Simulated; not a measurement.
Subject: the work of separation: the energy to part the stack into its two relaxed parts, divided by the in-plane area. Reaction: cell A → cell B + cell C.

Cell A: a slab of SnTe (rock salt, Fm-3m) cut along (100), 12 atoms, square cell of 4.53 Å (20.5 Å²), symmetry Pmn2₁, 16.1 Å thick under 16 Å of vacuum, in-plane vectors held at the crystal's; planes from bottom to top: SnTe × 6; all atoms within 0.5 Å of the crystal's sites, so no reconstruction; spin state with PBE: run without spin, k-point mesh 7×7×1.
```yaml
crystal:
  lattice:
    - [4.53257, 0.00000, 0.00000]
    - [0.00000, 4.53257, 0.00000]
    - [0.00000, 0.00000, 31.79380]
  atoms:
    - { symbol: Sn, position: [0.03624, 0.00000, 0.25337] }
    - { symbol: Te, position: [0.49997, 0.50000, 0.24718] }
    - { symbol: Te, position: [0.00082, 0.00000, 0.34722] }
    - { symbol: Sn, position: [0.52068, 0.50000, 0.34206] }
    - { symbol: Sn, position: [0.03225, 0.00000, 0.45373] }
    - { symbol: Te, position: [0.50295, 0.50000, 0.44947] }
    - { symbol: Te, position: [0.00295, 0.00000, 0.55053] }
    - { symbol: Sn, position: [0.53225, 0.50000, 0.54627] }
    - { symbol: Sn, position: [0.02068, 0.00000, 0.65794] }
    - { symbol: Te, position: [0.50082, 0.50000, 0.65278] }
    - { symbol: Te, position: [0.99997, 0.00000, 0.75282] }
    - { symbol: Sn, position: [0.53624, 0.50000, 0.74663] }
```

Cell B: a slab of SnTe (rock salt, Fm-3m) cut along (100), 8 atoms, square cell of 4.53 Å (20.5 Å²), symmetry Pmn2₁, 9.7 Å thick under 16 Å of vacuum, in-plane vectors held at the crystal's; planes from bottom to top: SnTe × 4; all atoms within 0.5 Å of the crystal's sites, so no reconstruction; spin state with PBE: run without spin, k-point mesh 7×7×1.
```yaml
crystal:
  lattice:
    - [4.53257, 0.00000, 0.00000]
    - [0.00000, 4.53257, 0.00000]
    - [0.00000, 0.00000, 25.47628]
  atoms:
    - { symbol: Sn, position: [0.03289, 0.00000, 0.31881] }
    - { symbol: Te, position: [0.50195, 0.50000, 0.31000] }
    - { symbol: Te, position: [0.00331, 0.00000, 0.43534] }
    - { symbol: Sn, position: [0.52380, 0.50000, 0.42748] }
    - { symbol: Sn, position: [0.02380, 0.00000, 0.57252] }
    - { symbol: Te, position: [0.50331, 0.50000, 0.56466] }
    - { symbol: Te, position: [0.00195, 0.00000, 0.69000] }
    - { symbol: Sn, position: [0.53289, 0.50000, 0.68119] }
```

Cell C: a sheet of composition Sn2Te2 laid out as a (100) plane of SnTe (rock salt, Fm-3m), 4 atoms, square cell of 4.53 Å (20.5 Å²), symmetry Pmn2₁, 3.2 Å thick under 16 Å of vacuum, in-plane vectors held at the crystal's; planes from bottom to top: SnTe × 2; all atoms within 0.5 Å of the crystal's sites, so no reconstruction; a model cell; spin state with PBE: run without spin, k-point mesh 7×7×1.
```
CELL_PARAMETERS angstrom
      4.53257     0.00000     0.00000
      0.00000     4.53257     0.00000
      0.00000     0.00000    19.15876
ATOMIC_POSITIONS crystal
  Sn 0.01914 0.00000 0.43049
  Te 0.51183 0.50000 0.41692
  Te 0.01183 0.00000 0.58308
  Sn 0.51914 0.50000 0.56951
```

Computed with an electronic-structure code (plane waves, PAW), the program's default PAW set, cutoff 420 eV, 500 eV for r2SCAN. The structures are at rest with PBE, within the held lattices; other levels are single points on them. HSE06 runs on coarser k-point meshes, mended by the PBE difference between the two meshes. Neutral cells; Fermi-Dirac smearing of at most 0.05 eV in the solids, energies taken to zero width. The lattices are those relaxed with PBE or held as stated, so at other levels the solids can be strained, which adds to the spread. A dispersion term (D3(BJ), or D4 for r2SCAN) was computed beside these levels and is taken off wherever the name lacks it. Static lattices, no vibrational contributions. No structure search was made; lower ones may exist. Spin-orbit coupling is left out. No correction for cell size. Cell C has symmetry Pmn2₁ and got no random move, so less symmetric positions, which may lie lower, weren't tried.

Problem. What value does HSE06 give?

Solution. 0.18 J/m², for cell A → cell B + cell C.

Problem. List the value at the remaining levels and say how far they part.

Solution. 
```
Functional  value (J/m²)  less HSE06
----------  ------------  ----------
PBE                 0.19        0.01
r2SCAN              0.25        0.07
```

The levels span 0.07 J/m², from HSE06 (0.18) to r2SCAN (0.25).

The program is an electronic-structure code.
